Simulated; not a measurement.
Cl on the 1x1 (100) surface of rock-salt ZrC (cut with top plane C + Zr), one in a 1x1 cell, started at the site 'bridge C-Zr (span 2.4 Å)'

Host crystal: rock-salt ZrC, a metal or without a clear band gap (PBE).

These are PBE (plane waves to 420 eV, PAW) values and carry that method's errors.

Set-up: 9 atoms, 7.0 Å thick at the start under the adsorbate (thin: gaps and levels are the slab's own); mesh 8x8x1; 0.1 eV smearing; dipole correction on; 4 atoms held, the rest relaxed; held to the start's symmetry, so lower structures may exist; no spin, no spin-orbit, no U, no dispersion correction. At the end it is bonded to Zr. In PBE this state lies 0.20 eV over the lowest of the starts that converged ('hollow C-C-Zr-Zr').

```yaml
adsorption energy against ½ Cl2(g): -0.81 eV
work_function_of_the_top_face: 7.48 eV
change_of_the_work_function: 3.55 eV
change_of_the_step_from_the_bottom_to_the_top_vacuum_level_against_the_clean_slab: 3.46 eV
energy_released_by_relaxation: 0.66 eV
height of the binding atom over the mean of the host atoms within 0.3 Å of the top one: 2.493 Å
nearest_host_atoms_of_the_binding_atom: Zr at 2.37 Å, C at 3.51 Å (periodic images not listed)
largest_move_of_a_host_atom: 0.26 Å
note: in the relaxation the adsorbate left its starting site by 1.2 Å
cost: about 4 core-minutes (a rough figure)
```

A negative adsorption energy means that the adsorbate is more stable on the surface than in its reference.
